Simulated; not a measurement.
System: AlB2-type TiB₂. Method: PBE (PAW).

Run with plane-wave cutoff 520 eV, 24×24×20 k mesh (along the axes of the cell as run), Fermi–Dirac smearing of width 0.054 eV, no spin polarisation, scalar-relativistic PAW data made under PBE.

Computed at the level's own relaxed cell.

```
TiB2
1.0
    3.03195     0.00000     0.00000
   -1.51598     2.62575     0.00000
    0.00000     0.00000     3.22427
Ti B
1 2
Direct
  0.00000   0.00000   0.00000
  0.66667   0.33333   0.50000
  0.33333   0.66667   0.50000
```

### Question
Give the elastic tensor (Voigt notation, GPa, ions relaxed, in the Cartesian axes of the cell as printed).

### Answer

```
  650.4    67.9   102.1     0.0     0.0     0.0
   67.9   650.4   102.1     0.0     0.0     0.0
  102.1   102.1   452.0     0.0     0.0     0.0
    0.0     0.0     0.0   258.2     0.0     0.0
    0.0     0.0     0.0     0.0   258.2     0.0
    0.0     0.0     0.0     0.0     0.0   291.2
```

Measured, for comparison: elastic constant C11 660 GPa, elastic constant C12 48 GPa, elastic constant C44 260 GPa, elastic constant C33 432 GPa (temperature not stated, not corrected to a static lattice; as tabulated in Liu et al. (2023), arXiv:2002.00005). Computed less measured: elastic constant C11 -1.5 %, elastic constant C33 +4.6 %; C12 comes out well above the measured value, and C44 very close to it. A static lattice is as a rule a little smaller and stiffer than an uncorrected measurement, which can account for part of this in the elastic constant C33.

Static lattice: no zero-point or thermal effects.
